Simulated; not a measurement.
# Pressure series in GeTe

Consider GeTe (space group R3m, No. 160; a = 4.162 Å, c = 10.463 Å (hexagonal axes)).

Cell and atoms are relaxed at each pressure. The crystal stays R3m up to 9 GPa, where it is already close to cubic; from 15 GPa on it relaxes to the rock-salt structure (Fm-3m).

Method: PBEsol (PAW; 420 eV plane waves; spin-orbit coupling left out).

Notes on the quantities. band gap: an upper bound: an edge found on the path is not a true extremum; the base alone; enthalpy: H = E + PV relative to the base's energy.

```json
[
 {"case": "base", "band gap": "0.51 eV", "enthalpy": "–", "shortest interatomic distance": "2.833 Å", "density": "6.35 g/cm³"},
 {"case": "pressure 0.9 GPa", "band gap": "0.43 eV", "enthalpy": "+0.15 eV/atom", "shortest interatomic distance": "2.828 Å", "density": "6.48 g/cm³"},
 {"case": "pressure 2.1 GPa", "band gap": "0.32 eV", "enthalpy": "+0.34 eV/atom", "shortest interatomic distance": "2.822 Å", "density": "…"},
 {"case": "pressure 4.5 GPa", "band gap": "0.14 eV", "enthalpy": "+0.70 eV/atom", "shortest interatomic distance": "2.813 Å", "density": "6.89 g/cm³"},
 {"case": "pressure 9 GPa", "band gap": "zero", "enthalpy": "+1.36 eV/atom", "shortest interatomic distance": "2.821 Å", "density": "7.31 g/cm³"},
 {"case": "pressure 15 GPa", "band gap": "zero", "enthalpy": "+2.19 eV/atom", "shortest interatomic distance": "2.775 Å", "density": "7.78 g/cm³"},
 {"case": "pressure 22.5 GPa", "band gap": "zero", "enthalpy": "+3.16 eV/atom", "shortest interatomic distance": "2.720 Å", "density": "…"},
 {"case": "pressure 30 GPa", "band gap": "zero", "enthalpy": "+4.08 eV/atom", "shortest interatomic distance": "2.676 Å", "density": "8.67 g/cm³"}
]
```

Q: Complete the table.

A: 
- pressure 2.1 GPa, density: 6.63 g/cm³
- pressure 22.5 GPa, density: 8.26 g/cm³

A case with no gap was solved on a k-mesh chosen for an insulator, which is coarse for it. Spin-orbit coupling, missing from the scalar runs, can matter with Te. Load acts through the strain it causes; cell and atoms are relaxed under it. Stability against distortions was not tested. No other phases were tried under pressure. The final runs are not spin-polarised. The zero or small gap of GeTe under pressure 4.5 GPa and GeTe under pressure 9 GPa can change with the level of theory.
